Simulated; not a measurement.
# Gd, magnetic orders

The reference is Gd in the hcp (Mg type) structure (space group P6_3/mmc, No. 194; ferromagnetic).

```yaml
crystal:
  lattice:
    - [3.64818, 0.00000, 0.00000]
    - [-1.82409, 3.15942, 0.00000]
    - [0.00000, 0.00000, 5.83429]
  atoms:
    - { symbol: Gd, position: [0.33333, 0.66667, 0.75000] }
    - { symbol: Gd, position: [0.66667, 0.33333, 0.25000] }
```

Each order is relaxed in cell and atoms; arrows give the starting signs on the magnetic atoms.

Calculations: PBE, PAW, 420 eV (no spin-orbit coupling), earlier PAW set.

Notes on the quantities. energy relative to the base: σ→0; to 0.01 eV only: unlike meshes or grids; space group: of the atoms, moments ignored.

```tsv
change	shortest interatomic distance	energy relative to the base	space group
base	6.799 bohr	0.00 eV/atom	P6_3/mmc (No. 194)
↑↓ start, q = (0, 0, 0), 2 atoms	?	-0.01 eV/atom	P6_3/mmc (No. 194)
↑↓↑↓ start, q = (0, 1/2, 0), 4 atoms	6.727 bohr	0.00 eV/atom	?
non-magnetic	6.359 bohr	?	P6_3/mmc (No. 194)
```

What belongs in the blanks?


- ↑↓ start, q = (0, 0, 0), 2 atoms, shortest interatomic distance: 6.758 bohr
- ↑↓↑↓ start, q = (0, 1/2, 0), 4 atoms, space group: Cmcm (No. 63)
- non-magnetic, energy relative to the base: +7.38 eV/atom

Real Gd is ferromagnetic at low temperature; PBE without a U on the 4f shell misses this here, putting the ↑↓ order level with the ferromagnet or slightly below it. The state of the 4f shell was not checked for lower solutions. Stability against distortions was not tested. Spin-polarised in the final run: ↑↓ start, q = (0, 0, 0), 2 atoms, base and ↑↓↑↓ start, q = (0, 1/2, 0), 4 atoms; the other runs are not.
